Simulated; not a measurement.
**Element substitutions in ZnInGaO4**

The reference is ZnInGaO₄ (space group R3m, No. 160; a = 3.315 Å, c = 25.754 Å (hexagonal axes)), an ordered model with Ga and Zn on separate sites; in the real crystal they share one site at random.

Each row replaces one element on all its sites; cell and atoms are relaxed.

Computed with PBEsol/PAW, scalar-relativistic without spin-orbit coupling, earlier PAW set.

Task: Only one of these keeps a band gap. Which?
(A) Zn → Hg
(B) O → Te
(C) In → Sc

Result: C, In → Sc. Computed: O → Te: zero; Zn → Hg: zero; In → Sc: 2.37 eV

Spin-orbit coupling, missing from the scalar runs, can matter with Hg and Te. Whether these cells are dynamically stable was not tested. As relaxed here, ZnInGaTe4, InGaHgO4 and ScZnGaO4 are ordered model cells, not in the database extracts checked. All final runs are without spin polarisation. ZnInGaTe4 changed shape or symmetry markedly on relaxing and may have left the parent's structure type. A zero or small gap of ZnInGaTe4 and InGaHgO4 can be the functional's error rather than a property of the material.
